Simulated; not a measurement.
## Sc (P6₂22, No. 180, run in a cell of 6 atoms, which is the primitive cell doubled along c; the c below is the primitive cell's, half that of the cell run; start mp-601273; another form than the element's usual one): properties by level of theory

| level (code) | equilibrium lattice constant a (Å) | lattice parameter c (Å) | bulk modulus (GPa) | cohesive energy (eV/atom) |
|---|---|---|---|---|
| LDA | 3.145 | 7.862 | 56.4 | 4.77 |
| PBEsol | 3.196 | 8.035 | 52.6 | 4.41 |
| r²SCAN | 3.260 | 8.140 | 52.3 | 3.86 |

Caveats: the bulk modulus is −V dP/dV from two relaxed cells at ±2 % in volume (LDA, PBEsol, r²SCAN); the relaxation could not lower the start's symmetry, so the cell can be a saddle point above a distorted one (LDA, PBEsol, r²SCAN). The program's density-functional and Hartree–Fock values are scalar-relativistic unless marked +SOC, with PAW data made under PBE.

The crystal itself was run without spin with LDA, PBEsol, r²SCAN; a magnetic state was not tried in these runs.

Free atoms are spin-polarised, in the lowest state found; at levels without +SOC their spin–orbit coupling is left out.

Computed values are for the static lattice.

A start named mp-… is a Materials Project structure, which need not be a measured phase.

The program is a first-principles code.
